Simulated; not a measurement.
The reference is LiH in the rock salt structure (space group Fm-3m, No. 225; a = 4.007 Å). Axes: x, y, z lie along the cube axes.

(Cell as relaxed with PBE.)

Levels (PAW): PBE (420 eV, no spin-orbit coupling); r2SCAN (500 eV, spin-orbit coupling left out).

Each level relaxes its own structure.

| base | PBE | r2SCAN |
|---|---|---|
| volume per atom | 8.04 Å³ | 8.03 Å³ |
| lattice parameter a | 4.007 Å | 4.005 Å |
| band gap | 2.98 eV | 3.63 eV |

It is then changed as follows: strain tensor (xx, yy, zz, yz, xz, xy) = (+2.77, −1.25, −0.80, −1.21, +0.46, −1.02) %; the atoms relax in the strained cell.

```json
[
 {"quantity": "valley order (the lowest conduction-band minima on the path, energy above the VBM, named in the base's zone)", "PBE": "X along [100] 2.55 eV; X along [001] 3.01 eV; X along [010] 3.08 eV", "r2SCAN": "?"},
 {"quantity": "electron mass", "PBE": "0.12 mₑ along k, 1.0 mₑ across (at X)", "r2SCAN": "?"},
 {"quantity": "smallest direct gap", "PBE": "2.86 eV", "r2SCAN": "?"},
 {"quantity": "shift of the gap caused by the change", "PBE": "-0.44 eV", "r2SCAN": "?"}
]
```

Q: Predict the r2SCAN column.

A: 
- valley order (the lowest conduction-band minima on the path, energy above the VBM, named in the base's zone), r2SCAN: X along [100] 3.18 eV; X along [001] 3.66 eV; X along [010] 3.72 eV
- electron mass, r2SCAN: 0.13 mₑ along k, 0.98 mₑ across (at X)
- smallest direct gap, r2SCAN: 3.50 eV
- shift of the gap caused by the change, r2SCAN: -0.45 eV

Both order the valleys alike; PBE's smallest direct gap lies 0.64 eV below r2SCAN's. Neither level is exact; r2SCAN is the comparison here, not a measurement.

Effective masses come from finite differences of ±0.01 Å⁻¹. Along k means along the line from Γ to the band edge. Stability against distortions was not tested.
